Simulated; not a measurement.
Several settings converged on a (110) slab of Li2CrCl4 (cut from a parent of space group no. 12; 14 atoms in the cell)

```
CELL_PARAMETERS angstrom
      3.80916     0.00000     0.00000
      0.35824     6.31689     0.00000
      0.00000     0.00000    24.62582
ATOMIC_POSITIONS crystal
  Cl 0.27704 0.51813 0.41186
  Cl 0.26869 0.87975 0.28548
  Cl 0.80504 0.35680 0.28425
  Cl 0.74069 0.04109 0.41309
  Cl 0.15480 0.81792 0.65658
  Cl 0.14645 0.17955 0.53020
  Cl 0.68280 0.65659 0.52897
  Cl 0.61845 0.34088 0.65780
  Cr 0.71174 0.34884 0.47103
  Cr 0.58950 0.64863 0.71575
  Li 0.27286 0.19894 0.34867
  Li 0.21174 0.84884 0.47103
  Li 0.15062 0.49874 0.59339
  Li 0.08950 0.14863 0.71575
```
Moments meant for the start (each program seeds them in its own way; μB, in the order of the atoms Cl Cl Cl Cl Cl Cl Cl Cl Cr Cr Li Li Li Li): 0.0 0.0 0.0 0.0 0.0 0.0 0.0 0.0 3.0 3.0 0.0 0.0 0.0 0.0.

Base method: PBEsol, default PAW files made with PBE (plane waves).

Base settings: basis.ecutwfc = 420 eV; kpoints.mp_grid.grid = 3 2 1; hamiltonian.xc = pbesol; hamiltonian.pseudopotentials = {kind: paw} (the program's default PAW files); magnetization.spin_polarized = true; scf.occupations.method = fermi_dirac; scf.occupations.width = 0.05 eV.

The count of work is k-points × plane waves × bands × iterations; it is no time. Core times come from one kind of shared machine, to one figure; runs under 30 s give none.

**The vacuum**

The mesh stays at the base's, so the ladder's end is converged at best in this setting alone.

Only quantities that move along the ladder and can be compared are tabulated.

These are the values that this program gave, and no reference: magnetic slabs can end in a higher state.

| vacuum between outermost atoms (Å) | free energy less the last step's (meV/atom) | largest difference of a force vector from the last step's (eV/Å) | net moment (μB/atom) | count of work / last | core time / last (rough) |
|---|---|---|---|---|---|
| 3.0 | -185.57 | 1.227 | 0.583 | 0.33 | – |
| 4.0 | -83.08 | 0.452 | 0.572 | 0.34 | 0.3 |
| 5.0 | -46.24 | 0.169 | 0.572 | 0.41 | 0.4 |
| 6.0 | -31.54 | 0.097 | 0.572 | 0.38 | 0.4 |
| 7.0 | -23.77 | 0.066 | 0.572 | 0.39 | 0.5 |
| 8.0 | -18.35 | 0.046 | 0.731 | 0.43 | 0.7 |
| 10.0 | -12.72 | 0.027 | 0.571 | 0.51 | 0.4 |
| 12.0 | -8.50 | 0.024 | 0.736 | 0.57 | 1 |
| 14.0 | -6.59 | 0.018 | 0.570 | 0.62 | 0.6 |
| 17.0 | -4.23 | 0.012 | 0.569 | 0.72 | 1 |
| 20.0 | -2.69 | 0.008 | 0.568 | 0.75 | 0.8 |
| 30.0 | 0.00 | 0.000 | 0.566 | 1.0 | 1 |

The net moment sets no threshold for the vacuum. The runs at 8.0 and 12.0 Å ended in another magnetic state (0.731 and 0.736 μB/atom), so their energies and forces include that change of state; every other step, down to 3.0 Å, is within 0.05 μB/atom of the last.

Smallest vacuum between outermost atoms (Å) that holds the free energy within 5 meV/atom: not settled: the last two steps still differ by 2.7 meV/atom, over half the tolerance, so the ladder does not show it.

**The k-point mesh**

Only quantities that move along the ladder and can be compared are tabulated.

These are the values that this program gave, and no reference: magnetic slabs can end in a higher state.

```csv
kpoints.mp_grid.grid,free energy less the last step's (meV/atom),largest difference of a force vector from the last step's (eV/Å),count of work / last
2 1 1,10.82,0.215,0.052
2 2 1,21.61,0.160,0.096
3 2 1,1.27,0.055,0.096
4 2 1,0.33,0.040,0.14
4 3 1,0.48,0.021,0.17
5 3 1,0.81,0.019,0.19
6 4 1,0.11,0.007,0.32
7 5 1,-0.05,0.004,0.44
9 5 1,-0.05,0.002,0.53
12 7 1,0.00,0.000,1.0
```

Coarsest kpoints.mp_grid.grid that holds the free energy within 5 meV/atom of the last step, with all finer ones: 3 2 1, at 0.096 of the last step's count of work; the step before is off by 22 meV/atom.

Coarsest kpoints.mp_grid.grid that holds the forces within 0.01 eV/Å of the last step, with all finer ones: 6 4 1, at 0.32 of the last step's count of work; the step before is off by 0.019 eV/Å.

On the base run: the starting cell comes from a database of computed structures (which also holds hypothetical and non-ambient phases and stackings), without a prior relaxation at this level. The slab is cut from that crystal, and its faces are unrelaxed. Its lattice was rescaled by up to half a per cent. The magnetic order is the one reached from the typed start; others were not searched systematically. The two faces of this cut differ, and no dipole correction was used. Without a gap this mesh is coarse (it stands for a supercell whose shortest in-plane vector is 11 Å).

Keys are those of the program.
